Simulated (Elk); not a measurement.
Convergence study of the k-point mesh for GaN (R3m, 2 atoms in the cell)

```yaml
crystal:
  lattice:
    - [0.00000, 2.24870, 2.24870]
    - [2.24870, 0.00000, 2.24870]
    - [2.24870, 2.24870, 0.00000]
  atoms:
    - { symbol: Ga, position: [0.00642, 0.00642, 0.00642] }
    - { symbol: N, position: [0.25000, 0.25000, 0.25000] }
```

Computed with PBE, all-electron FP-LAPW, Elk's shipped species files, default APW+lo basis (Elk).

Base settings: xctype = 20; swidth = 0.000734986 Ha; ngridk = 4 4 4; rmtscf = 0.8; maxscl = 100.

The second cell is the first with its lattice scaled by 0.98.

Only quantities that move along the ladder and can be compared are tabulated.

The starting cell has typed, rounded lattice constants, without a prior relaxation at this level. Its lattice was rescaled by up to half a per cent. One atom was moved a little off its site on purpose. Values depend on the basis (sphere radii, cutoffs, local orbitals), which need not be converged.

| ngridk | free energy less the last step's (meV/atom) | energy of the compressed cell less the first (meV/atom) |
|---|---|---|
| 2 2 2 | 871.81 | 64.71 |
| 3 3 3 | 150.89 | 63.14 |
| 4 4 4 | 30.68 | 57.73 |
| 5 5 5 | 9.23 | 54.47 |
| 6 6 6 | 2.19 | 56.94 |
| 7 7 7 | 0.34 | 58.05 |
| 8 8 8 | 1.37 | 56.40 |
| 9 9 9 | 0.52 | 57.28 |
| 10 10 10 | 0.14 | 57.78 |
| 11 11 11 | 0.88 | 56.52 |
| 12 12 12 | 0.00 | 57.29 |

Coarsest ngridk that holds the energy of the compressed cell less the first within 2 meV/atom of the last step, with all finer ones: 6 6 6; the step before is off by 2.8 meV/atom.

Coarsest ngridk that holds the free energy within 5 meV/atom of the last step, with all finer ones: 6 6 6; the step before is off by 9.2 meV/atom.
